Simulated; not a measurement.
Consider this model of molten Ti$_{24}$Si$_{24}$. The frame is taken from the liquid, at a set temperature of 2600 K (mean kinetic temperature of the stretch 2550 K), run with the CHGNet potential and a short-range wall. The volume is set by the preparation, not predicted. It is a model cell: composition and starting density were chosen by hand, and all elements were melted together. Levels lie close to the Fermi energy in this frame, and no moments were tried. The stretch lasted under a few ps.

```
CELL_PARAMETERS angstrom
      9.18599     0.00000     0.00000
      0.00000     9.18599     0.00000
      0.00000     0.00000     9.18599
ATOMIC_POSITIONS crystal
  Ti 0.13848 0.05850 0.00394
  Ti 0.60518 0.20353 0.41689
  Ti 0.11661 0.58701 0.39542
  Ti 0.51450 0.72103 0.23739
  Ti 0.59859 0.17863 0.77022
  Ti 0.38394 0.42446 0.55717
  Ti 0.32904 0.91002 0.83955
  Ti 0.88149 0.31973 0.51162
  Ti 0.21558 0.76548 0.06784
  Ti 0.79710 0.63555 0.43367
  Ti 0.27936 0.26040 0.79904
  Ti 0.38040 0.18269 0.11207
  Ti 0.73395 0.56786 0.92921
  Ti 0.26711 0.62609 0.76773
  Ti 0.55434 0.67511 0.65804
  Ti 0.26510 0.49028 0.06882
  Ti 0.76639 0.94130 0.38539
  Ti 0.06158 0.84366 0.54740
  Ti 0.96596 0.35894 0.81373
  Ti 0.84417 0.05355 0.65251
  Ti 0.54438 0.43882 0.11640
  Ti 0.66453 0.89170 0.89203
  Ti 0.69074 0.12295 0.14542
  Ti 0.86759 0.39819 0.19682
  Si 0.32956 0.38869 0.31925
  Si 0.57283 0.50575 0.40068
  Si 0.86081 0.11572 0.91537
  Si 0.81942 0.78632 0.68352
  Si 0.57774 0.93944 0.62899
  Si 0.47016 0.96740 0.35575
  Si 0.47828 0.69791 0.96242
  Si 0.35896 0.08059 0.57294
  Si 0.34655 0.76165 0.51374
  Si 0.72928 0.31674 0.94964
  Si 0.98683 0.55742 0.04141
  Si 0.19872 0.90437 0.30039
  Si 0.88478 0.56387 0.68752
  Si 0.64819 0.38862 0.62947
  Si 0.47471 0.92134 0.08437
  Si 0.46749 0.46130 0.81354
  Si 0.03088 0.08680 0.43486
  Si 0.10842 0.25151 0.24195
  Si 0.06277 0.82094 0.84023
  Si 0.96952 0.78038 0.25971
  Si 0.76782 0.73107 0.14588
  Si 0.13155 0.43653 0.60739
  Si 0.09471 0.13068 0.67735
  Si 0.87390 0.93815 0.08132
```

Calculation: PBE, scalar-relativistic without spin-orbit coupling (plane waves to 420 eV, PAW). Sampling: one k-point at (1/4, 1/4, 1/4); Fermi-Dirac width 0.1 eV; no spin polarisation. One k-point is coarse where levels lie close to the Fermi energy, as here: forces can move by some tenths of an eV/Å on a denser mesh.

Q: What static pressure (without the ions' kinetic part) does the frame have on this sampling and cutoff?

A: 3.56 GPa

Q: Give the DFT forces beside those of the CHGNet potential, and the mean absolute difference of the components.

A: 
```csv
atom,Fx,Fy,Fz,Fx CHGNet,Fy CHGNet,Fz CHGNet
Ti1,-1.36,0.58,0.22,-1.74,1.03,0.16
Ti2,-1.20,0.34,0.52,-1.13,0.98,0.50
Ti3,1.20,-0.31,-1.56,1.00,0.10,-2.25
Ti4,-0.96,-1.65,2.15,-0.57,-1.64,2.45
Ti5,-1.51,-1.03,0.16,-2.47,-1.27,0.41
Ti6,0.78,-0.90,2.59,0.46,-0.79,2.55
Ti7,1.02,1.30,-2.33,1.72,1.94,-2.69
Ti8,1.23,0.53,-0.94,1.43,0.41,-1.16
Ti9,-0.94,0.40,0.14,-0.85,-0.16,1.13
Ti10,1.34,0.46,-0.52,0.97,0.23,-0.36
Ti11,0.83,1.19,0.96,0.83,0.75,1.27
Ti12,-0.28,0.27,0.14,-0.11,-0.48,0.26
Ti13,-0.08,2.01,-1.47,-0.47,2.32,-1.94
Ti14,-1.88,0.12,-0.54,-2.43,0.43,-0.61
Ti15,0.94,-0.70,0.15,1.63,-1.09,0.54
Ti16,-0.80,-1.38,-0.77,-1.01,-1.45,-0.58
Ti17,-0.12,-0.21,-0.03,0.21,-0.71,-0.06
Ti18,0.17,-0.52,0.49,0.58,-0.45,0.78
Ti19,0.74,-1.99,1.46,1.38,-2.18,2.39
Ti20,-0.61,-0.16,-0.54,-0.52,0.14,-0.43
Ti21,0.48,-0.70,0.23,0.64,-1.13,0.71
Ti22,1.03,0.28,0.29,0.76,-0.02,0.32
Ti23,-1.35,-0.14,0.21,-1.57,0.33,-0.50
Ti24,-1.34,-1.11,0.70,-1.66,-0.86,1.41
Si25,0.00,-0.37,-2.41,-0.06,-0.84,-3.04
Si26,0.33,-0.80,-0.67,0.78,-0.84,-0.99
Si27,0.25,-0.22,-0.83,0.65,-0.34,-1.00
Si28,-1.09,2.02,-0.12,-0.97,2.62,0.01
Si29,0.51,0.93,-0.24,0.08,1.11,-0.69
Si30,0.44,0.71,-0.95,0.29,0.74,-0.75
Si31,-0.94,-1.70,-1.10,-0.90,-1.96,-1.32
Si32,-0.13,1.29,0.99,-0.22,1.12,1.04
Si33,-1.26,-0.16,0.13,-1.64,-0.02,-0.60
Si34,-0.44,0.25,2.08,-0.57,0.47,2.23
Si35,2.19,1.85,-1.31,2.41,2.28,-1.02
Si36,0.81,0.24,0.54,0.73,0.33,0.44
Si37,0.91,-2.04,-1.29,0.45,-2.11,-1.86
Si38,1.00,2.18,-0.58,1.22,2.66,-0.70
Si39,-0.98,2.07,-0.56,-1.26,3.34,-0.62
Si40,1.03,-0.79,2.16,1.74,-1.13,2.34
Si41,-0.57,0.10,-0.95,-0.39,0.15,-1.37
Si42,0.03,0.23,-0.20,0.37,0.18,-0.29
Si43,-0.47,0.49,-0.30,-0.60,0.24,-0.53
Si44,2.19,-0.37,1.66,2.87,-0.26,2.03
Si45,-1.88,-1.86,-0.27,-2.32,-2.61,-0.52
Si46,-1.54,-1.01,1.47,-1.93,-1.53,1.92
Si47,0.42,-0.38,0.54,0.24,-0.55,0.29
Si48,1.86,0.65,0.48,1.95,0.52,0.69
```
(forces in eV/Å)
Mean absolute difference 0.309 eV/Å against an r.m.s. DFT component of 1.08 eV/Å.
